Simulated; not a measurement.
## A worked fit of the energy against the vacuum, with one run withheld: the (110) slab of Nb (cut from a parent of space group no. 229; 4 atoms in the cell)

```xyz
4
Lattice="2.8722 0.0000 0.0000 -3.8296 2.7079 0.0000 0.0000 0.0000 37.0353" Properties=species:S:1:pos:R:3 pbc="T T T"
Nb     0.0000     0.0000    15.0000
Nb     0.9574     1.3540    17.3451
Nb    -0.9574     2.7079    19.6902
Nb     0.9574     1.3540    22.0353
```

Computed with PBE (plane waves, PAW).

Base settings: basis.ecutwfc = 420 eV; kpoints.mp_grid.grid = 13 13 1; hamiltonian.xc = pbe; hamiltonian.pseudopotentials = {kind: paw} (the program's default PAW files); scf.occupations.method = fermi_dirac; scf.occupations.width = 0.1 eV.

The last step of the ladder, which sets the zero, is vacuum between outermost atoms (Å) = 30.0.

The starting cell has typed, rounded lattice constants, without a prior relaxation at this level. The slab is cut from that crystal, and its faces are unrelaxed. Its lattice was rescaled by up to half a per cent. Spin polarisation is off.

The differences are negative here: closer images bind.

An empirical form: the interaction of two facing surfaces decays exponentially with the gap, by the tails of the wave functions or, on ionic faces, by the in-plane pattern of charges: ln|ΔF| = a + b·d. One k-point is taken across the vacuum.

| vacuum (Å) | size of F less the last step's (meV/atom) | ln of it |
|---|---|---|
| 3.0 | 461.81 | 6.135 |
| 4.0 | 176.49 | 5.173 |
| 5.0 | 49.07 | 3.893 |
| 6.0 | ? | ? |
| 7.0 | 1.98 | 0.683 |

Fit the line to the 4 rows given and predict the withheld one.

Means: x̄ = 4.7500, ȳ = 3.9710. Σ(x − x̄)(y − ȳ) = -12.11 and Σ(x − x̄)² = 8.750, so b = -1.384 and a = ȳ − b·x̄ = 10.545; the decay length is 0.72 Å. The largest residual of the fitted rows is 0.27. At x = 6.0 the line gives 2.241, that is 9.40 meV/atom. The run gave 10.41 meV/atom, a miss of 1.01 meV/atom (10 %). The table is a window of a longer ladder. The rows were chosen because the form fits them, the withheld one included, so this shows the method and is no test of the form.

Left out of this page: 7 runs of the series outside the window shown, repeating another row's setting, or not comparable.

Keys are those of the program.
